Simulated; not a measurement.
InP in the zinc blende type, held in plane at the (110) lattices named and relaxed along the normal. Left out are strains over 5 % and unequal in-plane strains.

Methods: PBE (plane waves to 420 eV, PAW); r2SCAN (plane waves to 500 eV, PAW); PBE with spin-orbit coupling (plane waves to 420 eV, PAW); HSE06 (plane waves to 420 eV, PAW); HSE06 with spin-orbit coupling (plane waves to 420 eV, PAW). Geometries and values that name no level are of the first. Values not marked SOC have no spin–orbit coupling; PBE gaps are too small against experiment. HSE06 ran on meshes of its own (5×4×5, 4×3×4, 5×3×5); its edges and gaps are taken over the mesh and over extra points off it, mostly where PBE has its edges.

```tsv
in-plane lattice of	in-plane strain (%)	strain along the normal (%)
AlAs	-3.850	2.99
GaAs	-3.550	withheld
CuI	2.030	-1.21
ZnTe	3.710	-2.06
CdSe	3.990	-2.18
```

**Question.** Fit y = a + b x to the rows shown by least squares, with x the second column and y the third, and predict the withheld row.

**Answer.** The fit gives a = 0.366 and b = -0.668, with a root-mean-square miss of 0.130 on the rows shown. At x = -3.550 it predicts 2.74; the run gives 2.76, a miss of -0.02.
